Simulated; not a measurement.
Consider TiAl (space group P4/mmm, No. 123; relaxed with 0.1 eV smearing).

```yaml
crystal:
  lattice:
    - [2.82388, 0.00000, 0.00000]
    - [0.00000, 2.82388, 0.00000]
    - [0.00000, 0.00000, 4.07463]
  atoms:
    - { symbol: Al, position: [0.50000, 0.50000, 0.50000] }
    - { symbol: Ti, position: [0.00000, 0.00000, 0.00000] }
```

Cartesian axes are those of the cell as printed.

All numbers come from Kohn–Sham DFT with the PBE functional, run with PAW and 420 eV plane waves, scalar-relativistic without spin-orbit coupling, earlier PAW set.

One thing is altered: uniaxial strain ε_xx = −3.71 %, all other strain components held at zero, atoms relaxed at fixed cell.

Question: Predict the new energy relative to the base.

Answer: The energy rises by 15 meV/atom.

Question: What does the calculation give for the stress after the change?

Answer: The stress (xx, yy, zz, yz, xz, xy; compression positive) comes out as (8.4, 2.3, 3.4, 0.0, 0.0, 0.0) GPa.

Stability against distortions was not tested. The final runs are not spin-polarised.
